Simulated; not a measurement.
Quick settings and what they miss: Si₂W (P1, 3 atoms in the cell)

Self-consistent single point.

```xyz
3
Lattice="-1.6074 1.6074 3.9010 1.6074 -1.6074 3.9010 1.6074 1.6074 -3.9010" Properties=species:S:1:pos:R:3 pbc="T T T"
Si     0.0175     0.0609     2.6105
Si     0.0029    -0.0227     5.1704
W     -0.0204    -0.0383     0.0212
```

Method of the run: PBEsol, PAW files made with PBE (plane waves).

Base settings: basis.ecutwfc = 420 eV; kpoints.mp_grid.grid = 11 11 14; hamiltonian.xc = pbesol; hamiltonian.pseudopotentials = {kind: paw} (the program's default PAW files); scf.occupations.method = cold; scf.occupations.width = 0.2 eV.

Tight run (finer mesh or higher cutoff; not a proven limit): basis.ecutwfc: 420 eV → 590 eV; kpoints.mp_grid.grid: 11 11 14 → 15 15 19; scf.convergence.dr2_threshold: default (1e-07 eV) → 1e-09 eV. It gave Fermi level (on the code's own zero) 16.54 eV; pressure -0.30 GPa; largest force (vector length) 0.779 eV/Å.

Quick runs, as changes from the base:
- A: the base itself
- B: basis.ecutwfc: 420 eV → 210 eV; kpoints.mp_grid.grid: 11 11 14 → 8 8 8; scf.convergence.dr2_threshold: default (1e-07 eV) → 0.0001 eV
- C: basis.ecutwfc: 420 eV → 250 eV; kpoints.mp_grid.grid: 11 11 14 → 6 6 6; scf.occupations.method: cold → gaussian; scf.occupations.width: 0.2 eV → 0.272 eV
- D: kpoints.mp_grid.grid: 11 11 14 → 4 4 4; hamiltonian.xc: pbesol → lda; kpoints.mp_grid.shift: default → 0.5 0.5 0.5 [LDA (PW92)]
- E: basis.ecutwfc: 420 eV → 250 eV; kpoints.mp_grid.grid: 11 11 14 → 1 1 1; hamiltonian.xc: pbesol → lda [LDA (PW92)]
- F: basis.ecutwfc: 420 eV → 210 eV; kpoints.mp_grid.grid: 11 11 14 → 2 2 2; scf.occupations.method: cold → methfessel_paxton; scf.occupations.width: 0.2 eV → 0.272 eV; scf.convergence.dr2_threshold: default (1e-07 eV) → 0.0001 eV

Energies are extrapolated to zero smearing width, which holds to low order in the width alone.

Dashes: energy of D, E, another energy zero.

† marks runs with another functional, U, potentials or spin treatment: their distance from the tight run is not a convergence error alone.

The count of work is k-points × plane waves × bands × iterations; it is no time. 

Pressures in the table are the program's without its Pulay estimate, at a fixed set of plane waves; the tight run's value above holds the estimate.

The starting cell comes from a database of computed structures (which also holds hypothetical and non-ambient phases and stackings), without a prior relaxation at this level. Its atoms were displaced at random from the sites of space group no. 139. Spin polarisation is off.

```
run  energy less tight (meV/atom)  pressure less tight (GPa)  largest miss in a force vector (eV/Å)  count of work / tight
---  ----------------------------  -------------------------  -------------------------------------  ---------------------
A                             0.7                       0.00                                  0.007                   0.18
B                           578.9                     -37.59                                  0.081                  0.016
C                           121.5                     -10.32                                  0.031                  0.013
D†                              –                      -3.22                                  0.131                 0.0068
E†                              –                      11.85                                  2.077                0.00021
F                           716.4                     -35.15                                  0.423                0.00060
```

Among the runs at the tight run's level, the energy misses run from 0.7 to 716.4 meV/atom.

Keys are those of the program.
